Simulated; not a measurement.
Base system: MoTe2 (space group P6_3/mmc, No. 194; a = 3.4340 Å, c = 13.3294 Å; layered, stacked along the Cartesian z axis). Axes: x lies along a and z along c of the hexagonal cell.

All numbers come from PBEsol-D3(BJ)/PAW, spin-orbit coupling left out.

Before the change:

The pressure comes out as 0.00 GPa and the shortest interatomic distance is 268.8 pm.

The change: uniaxial strain ε_xx = −0.60 %, all other strain components held at zero; the atoms relax in the strained cell.

Q: What does the calculation give for the energy relative to the base after the change?

A: The energy goes up by 0.4 meV/atom.

Q: Predict the new pressure.

A: The pressure (mean of the normal stresses, compression positive) goes from zero to 0.44 GPa.

Q: Predict the new shortest interatomic distance.

A: The shortest interatomic distance shrinks by 0.3 pm (268.8 pm → 268.5 pm).

No phonon test of stability was made.
